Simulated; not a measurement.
Start of a relaxation of a bare Mo wire along [100], 9 atoms a period:

```xyz
9
Lattice="17.5000 0.0000 0.0000 0.0000 17.5000 0.0000 0.0000 0.0000 3.1600" Properties=species:S:1:pos:R:3 pbc="T T T"
Mo     5.5900     8.7500     0.0000
Mo     7.1700     7.1700     1.5800
Mo     7.1700    10.3300     1.5800
Mo     8.7500     5.5900     0.0000
Mo     8.7500     8.7500     0.0000
Mo     8.7500    11.9100     0.0000
Mo    10.3300     7.1700     1.5800
Mo    10.3300    10.3300     1.5800
Mo    11.9100     8.7500     0.0000
```

Method: PBE (plane waves to 420 eV, PAW). Mesh 1×1×20. No spin polarisation, so a magnetic state wasn't tested. Periodic along z alone, with about 11 Å of vacuum beside it. An idealised model, cut from the bulk lattice. Values not marked SOC lack spin–orbit coupling. Fermi–Dirac width 0.05 eV. Atoms and the period are free.

What does it relax into, and how much energy is released?

The free energy falls by 2.035 eV a period.

```xyz
9
Lattice="17.5000 0.0000 0.0000 0.0000 17.5000 0.0000 0.0000 0.0000 3.0617" Properties=species:S:1:pos:R:3 pbc="T T T"
Mo     5.8654     8.7500     0.0000
Mo     7.1527     7.1527     1.5309
Mo     7.1527    10.3473     1.5309
Mo     8.7500     5.8654     0.0000
Mo     8.7500     8.7500     0.0000
Mo     8.7500    11.6346     0.0000
Mo    10.3473     7.1527     1.5309
Mo    10.3473    10.3473     1.5309
Mo    11.6346     8.7500     0.0000
```
